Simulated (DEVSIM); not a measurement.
Device: Al/Ta2O5/SiO2/p-Si capacitor, at 400 K.

Layer 1 from the left is Ta2O5, thickness (nm) 14.0. Layer 2 from the left is SiO2, thickness (nm) 0.570. Layer 3 from the left is Si, thickness (nm) 2900, Na (cm⁻³) 3.8e16.

Metal gate on the left, work function 4.1 eV. Fixed charge at the semiconductor interface 0 cm⁻² (in units of +e); no interface traps.

The device is made up for the run: typed textbook-type constants, with dimensions and the other settings drawn at random. Values at 300 K; Nc and Nv go as T^1.5, mobilities as T to minus their exponent, the gap by Varshni's rule with the affinity fixed.

Ta2O5: gap (eV) 4.4, affinity (eV) 3.3, permittivity 24. SiO2: gap (eV) 9, affinity (eV) 0.9, permittivity 3.9. Si: gap (eV) 1.124, affinity (eV) 4.05, permittivity 11.7, Nc (cm⁻³) 2.86e19, Nv (cm⁻³) 3.1e19, Varshni α (eV/K) 0.000473, Varshni β (K) 636.

Model (solved in DEVSIM): 1D Poisson equation in equilibrium, Boltzmann statistics, complete ionisation; no quantum confinement or tunnelling. Metal contacts follow the ideal Schottky-Mott rule: no Fermi-level pinning, no interface dipoles.

**Question.** What does the simulation give for the flat-band voltage?

**Answer.** flat-band voltage -0.80 V.
